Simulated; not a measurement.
**BeTe: uniaxial strain ε_zz = −1.50 %**

The reference is BeTe in the zinc blende structure (space group F-43m, No. 216; a = 5.664 Å). Axes: x, y, z lie along the cube axes.

Modification: uniaxial strain ε_zz = −1.50 %, all other strain components held at zero; the atoms relax in the strained cell.

Method: PBE/PAW, without spin-orbit coupling. Settings: 10×10×10 k-points, 0.05 eV Fermi–Dirac smearing.

```json
[
 {"quantity": "volume per atom", "base": "22.71 Å³", "changed": "22.37 Å³", "shift": "-0.34 Å³"},
 {"quantity": "space group", "base": "F-43m (No. 216)", "changed": "I-4m2 (No. 119)", "shift": "–"},
 {"quantity": "shortest interatomic distance", "base": "2.452 Å", "changed": "2.440 Å", "shift": "-0.012 Å"},
 {"quantity": "energy relative to the base (free energy F)", "base": "0 meV/atom", "changed": "+1.6 meV/atom", "shift": "+1.6 meV/atom"},
 {"quantity": "pressure (mean of the normal stresses, compression positive)", "base": "0.01 GPa", "changed": "0.89 GPa", "shift": "+0.88 GPa"},
 {"quantity": "band gap", "base": "2.03 eV", "changed": "1.87 eV", "shift": "-0.16 eV"},
 {"quantity": "gap character", "base": "–", "changed": "indirect, Γ → M", "shift": "–"},
 {"quantity": "smallest direct gap", "base": "3.64 eV", "changed": "3.56 eV", "shift": "-0.08 eV"},
 {"quantity": "electron mass", "base": "1.9 mₑ along k, 0.26 mₑ across (at X)", "changed": "1.9 mₑ along k, 0.26 mₑ across (at X)", "shift": "–"},
 {"quantity": "valence-band top at Γ (three highest levels, from the VBM)", "base": "0.00, 0.00, 0.00 eV", "changed": "0.00, -0.08, -0.08 eV", "shift": "–"},
 {"quantity": "stress (xx, yy, zz, yz, xz, xy; compression positive)", "base": "–", "changed": "(0.59, 0.59, 1.48, 0.00, 0.00, 0.00) GPa", "shift": "–"}
]
```

Cost of the whole job for the changed cell (relaxation, final SCF and bands): roughly 17 core-seconds.

Spin-orbit coupling, missing from the scalar runs, can matter with Te. Effective masses come from finite differences of ±0.01 Å⁻¹. Along k means along the line from Γ to the band edge. No phonon test of stability was made. k-point labels follow each cell's own Brillouin zone.
